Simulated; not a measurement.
Surface energy of the (11-20) surface of hcp Y in its 1x1 cell, outermost plane spacing 1.83 Å in the ideal cut, worked from total energies, which count from the potentials' own zero.

The numbers are results of PBE (plane waves to 420 eV, PAW), not measurements.

Set-up: 14 atoms, 11.0 Å thick at the start; mesh 7x6x1; 0.1 eV smearing; dipole correction on; all atoms relaxed; start symmetry kept, larger cells not searched; no spin, no spin-orbit, no U.

```json
[
 {"quantity": "slab, Y14", "value": "-53876.8017 eV"},
 {"quantity": "bulk cell, Y2, on the slab's in-plane mesh", "value": "-7697.3387 eV"},
 {"quantity": "area of one face", "value": "35.958 Å²"}
]
```

Problem. What surface energy follows, as the mean over the slab's two faces?

Solution. the slab holds N = 7 bulk cells, so E(slab) − N·E(bulk) = 4.569 eV. Divided by 2A = 71.92 Å² this is 63.5 meV/Å², and with 1 eV/Å² = 16.02 J/m², γ = 1.02 J/m².
